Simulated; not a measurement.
Starting geometry of a relaxation of a model of amorphous titania (Ti$_{20}$O$_{40}$), as a machine-learned potential (CHGNet) and a short ab initio anneal left it, thermal displacements included (the thermostat lags, so the frame can be far hotter than the set 300 K). It is a model cell: composition and starting density were chosen by hand, and all elements were melted together.

```xyz
60
Lattice="9.2356 0.0000 0.0000 0.0000 9.2356 0.0000 0.0000 0.0000 9.2356" Properties=species:S:1:pos:R:3 pbc="T T T"
Ti     4.0451     4.4622     0.7184
Ti     7.2843     7.4213     6.1136
Ti     3.2889     1.0370     4.2388
Ti     7.5065     1.2243     7.9288
Ti     6.5485     4.3162     3.8640
Ti     1.0533     5.5184     5.8406
Ti     0.0343     0.5305     4.3206
Ti     2.2498     0.8620     0.6137
Ti     3.0361     6.2678     7.9737
Ti     7.0271     7.7202     3.1774
Ti     6.8751     4.5803     7.1372
Ti     0.1799     7.3950     8.7749
Ti     1.2741     3.7336     2.8922
Ti     1.0701     2.2287     7.2142
Ti     8.4136     2.0350     1.8799
Ti     3.8857     7.8968     1.6503
Ti     5.3841     1.2644     1.6110
Ti     4.3243     0.3597     7.4580
Ti     4.2598     6.3164     4.7657
Ti     7.6330     5.3214     1.0626
O      2.7471     9.0612     2.1232
O      5.9360     7.5197     4.7931
O      2.8931     6.1619     6.0347
O      3.7488     6.9824     3.3255
O      1.1256     6.2057     7.8157
O      5.9067     6.0247     6.7525
O      8.6424     3.9267     1.7132
O      3.9940     0.9512     5.7475
O      7.4296     5.9098     3.2168
O      0.0152     2.1312     8.7158
O      6.4503     2.8190     2.6653
O      5.8114     5.3243     0.9662
O      8.3916     6.0500     5.8881
O      8.7979     2.2809     3.5969
O      1.1231     1.9042     1.7160
O      3.4995     4.6117     8.2017
O      3.1529     6.5007     0.5541
O      3.9792     7.9126     7.1647
O      7.8928     5.0433     8.4173
O      4.2060     2.5703     0.7777
O      1.7681     9.0268     4.3906
O      0.9852     3.8583     6.4707
O      4.7570     4.8113     4.0070
O      8.1135     8.0266     7.7936
O      4.8293     1.0780     3.1989
O      2.6551     1.6538     7.9313
O      4.2475     0.1956     0.2722
O      1.0920     5.0487     4.1726
O      8.1935     0.1147     2.7365
O      9.0272     1.2650     6.3535
O      5.6880     8.0825     1.9958
O      2.6045     4.5689     1.9111
O      7.1605     1.2315     0.6178
O      7.3596     3.7835     5.4063
O      6.4639     2.7541     7.6180
O      1.3730     8.7233     9.0729
O      2.4382     2.6050     4.0371
O      8.6221     6.9431     1.1624
O      6.1731     0.0776     7.4116
O      8.0333     8.5114     4.9914
```

Computed with PBE, scalar-relativistic without spin-orbit coupling (plane waves to 420 eV, PAW). Sampling: the zone centre alone; Fermi-Dirac width 0.02 eV; no spin polarisation. The cell may change its shape at fixed volume.

Bonds are counted up to Ti-Ti 3.12 Å, Ti-O 2.52 Å, O-O 1.58 Å. Two cations that share two anions don't count as bonded, nor two that share one unless they lie closer than Ti-Ti 3.04 Å.

Q: What does the relaxation do?

A: The energy falls by 132 meV/atom in 27 steps, and the largest force component goes from 3.75 to 0.017 eV/Å. Self-consistency was reached. Stress components of up to 2.2 GPa stay. Mean coordination at one set of cut-offs (metal atoms count anions alone where O, N, F or Cl are present): Ti 5.00 to 5.25, O 2.50 to 2.62.

Q: Which 12 atoms move most, and how (Å, apart from the cell's own change and a common shift)?

A: 
| atom | dx | dy | dz |
|---|---|---|---|
| O41 | -0.34 | 0.95 | 0.77 |
| O50 | -0.79 | 0.08 | -0.27 |
| O60 | 0.58 | -0.47 | -0.29 |
| O24 | -0.08 | 0.51 | 0.39 |
| O55 | 0.27 | 0.52 | 0.26 |
| O32 | 0.07 | -0.46 | 0.41 |
| O59 | -0.29 | 0.52 | 0.05 |
| O39 | 0.09 | 0.51 | 0.20 |
| O57 | 0.27 | 0.01 | -0.43 |
| Ti14 | -0.03 | -0.44 | -0.26 |
| O37 | 0.45 | 0.22 | 0.09 |
| O30 | -0.09 | -0.37 | -0.33 |
